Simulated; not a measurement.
Si (diamond structure), Σ27 (115) [1-10] symmetric tilt. One C atom replaces one Si atom in a bicrystal of 88 atoms (one solute to 78 Å² of one boundary, a high coverage); atoms relaxed, cell held. Energies count from the site farthest from both boundaries, which lies only 5.5 Å away; negative means that the solute is drawn to the site. The cell is neutral, and spin is allowed where the electrons are odd. k-points: Γ-centred 1×6×1 mesh; occupations: Fermi-Dirac, 0.050 eV; spin polarisation not allowed. No spin-orbit coupling.

Sites tried, by distance from the nearest boundary plane (Å): 0.63, 0.63, 1.08, 2.08.

Question: Does C segregate by the program with PBE, and with what energy at each site?

Answer: 0.63 Å: -1.82 eV; 0.63 Å: -1.82 eV; 1.08 Å: -0.84 eV; 2.08 Å: -0.68 eV. The most favoured site tried binds it by 1.82 eV.
